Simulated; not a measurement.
Consider the energy of one form of C over another. The value is E(A) − E(B), in meV per atom.

A: C (P4₂/mmc), 6 atoms in the cell; this is a structure built by hand that this text hasn't matched to a measured one, k-point mesh 14×14×6 on the run's own vectors.
```
CELL_PARAMETERS angstrom
      2.59515     0.00000     0.00000
      0.00000     2.59515     0.00000
      0.00000     0.00000     5.98690
ATOMIC_POSITIONS crystal
  C  0.00000 0.00000 0.75000
  C  0.00000 0.00000 0.25000
  C  0.50000 0.00000 0.88834
  C  0.50000 0.00000 0.11166
  C  0.00000 0.50000 0.38834
  C  0.00000 0.50000 0.61166
```

B: C (graphite, P6₃/mmc), 4 atoms in the cell, k-point mesh 18×18×6 on the run's own vectors.
```yaml
crystal:
  lattice:
    - [2.46501, 0.00000, 0.00000]
    - [-1.23251, 2.13476, 0.00000]
    - [0.00000, 0.00000, 6.74110]
  atoms:
    - { symbol: C, position: [0.00000, 0.00000, 0.25000] }
    - { symbol: C, position: [0.00000, 0.00000, 0.75000] }
    - { symbol: C, position: [0.33333, 0.66667, 0.25000] }
    - { symbol: C, position: [0.66667, 0.33333, 0.75000] }
```

Computed with an electronic-structure code (plane waves, PAW), its PAW set soft_1, cutoff 420 eV, 500 eV for r2SCAN. The structures are at rest with PBE+D3(BJ); other levels are single points on them. Neutral cells; Fermi-Dirac smearing of at most 0.05 eV in the solids, energies taken to zero width. The lattices are those relaxed with PBE+D3(BJ), so at other levels the solids can be strained, which adds to the spread. A dispersion term (D3(BJ), or D4 for r2SCAN) was computed beside these levels and is taken off wherever the name lacks it. Space groups of crystals are read within 0.01 Å. No zero-point or thermal terms. No structure search was made; lower ones may exist. No phonons were computed, so the higher form may be unstable once its symmetry is let go.

Task: Give the value at the level r2SCAN+D4.

Result: 585 meV/atom for A less B, so C (graphite, P6₃/mmc) (B) lies lower.

Task: How does the value move with the functional?

Result: 
```csv
Method,value (meV/atom),less r2SCAN+D4
PBE,578,-7
r2SCAN,599,14
```

The levels shown span 21 meV/atom, from PBE (578) to r2SCAN (599).

The program is a code for electronic structure.
